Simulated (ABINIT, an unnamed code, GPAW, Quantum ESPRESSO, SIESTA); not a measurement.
One structure in several programs: NbAl₃ (I4/mmm, 4 atoms in the cell)

Self-consistent single point.

```xyz
4
Lattice="-1.9544 1.9544 4.3762 1.9544 -1.9544 4.3762 1.9544 1.9544 -4.3762" Properties=species:S:1:pos:R:3 pbc="T T T"
Al     0.0000     0.0000     4.3762
Al     0.0000     1.9544     2.1881
Al     1.9544     0.0000     2.1881
Nb     0.0000     0.0000     0.0000
```

All programs got the same cell, k-point mesh and kind of occupations (in the unnamed code's words: kpoints.mp_grid.grid = 12 12 12; scf.occupations.method = fermi_dirac; scf.occupations.width = 0.01 Ry); potentials, basis and cutoffs are each program's usual ones.

```csv
code,model,pressure (GPa),k-points,cutoff
unnamed code,"PBEsol, PAW files made with PBE",-7.60,163,default
Quantum ESPRESSO,"PBEsol, GBRV 1.5 ultrasoft (PBESOL) pseudopotentials",-7.76,163,40 Ry
ABINIT,"PBEsol, norm-conserving pseudopotentials (PseudoDojo nc-sr-04 PBEsol standard)",-7.66,163,82 Ry
SIESTA,"GGA PBEsol, numerical atomic orbitals TZP, PseudoDojo PBEsol standard norm-conserving potentials (rewritten from UPF to PSML)",-8.25,948,grid 400 Ry
GPAW,"PBEsol, GPAW PAW datasets PBEsol (made by gpaw-setup)",-7.50,163,600 eV
```

The spread over the programs that give each value: pressure within 0.75 GPa.

The starting cell comes from a database of computed structures (which also holds hypothetical and non-ambient phases and stackings), without a prior relaxation at this level. Its lattice was rescaled by a random factor within 2.5 % of one. On the unnamed code's run: Spin polarisation is off. In the base run, with a pressure of about -8 GPa the cell is away from its equilibrium volume at this level.

Problem. Why do the programs differ, and what cannot be compared?

Solution. Differences of this kind can come from the potentials, where these differ, and from what each basis and cutoff leave unconverged. The zero of total energies and Fermi levels follows the potentials and each program's conventions, so they are not compared here. SIESTA uses small atom-centred bases, whose incompleteness enters pressures, forces and empty levels differently from a plane-wave cutoff. The unnamed code's pressure is given at a fixed set of plane waves, as the other plane-wave codes print theirs. The smearing widths are practically the same in all programs, so they don't explain the differences. The programs reduce the same mesh by symmetry to different extents, which changes the work and not the result.

Left out of this page: FLEUR (not drawn, or without a comparable value).

The unnamed code is a quantum-chemistry and plane-wave program.

Keys are those of the unnamed code.
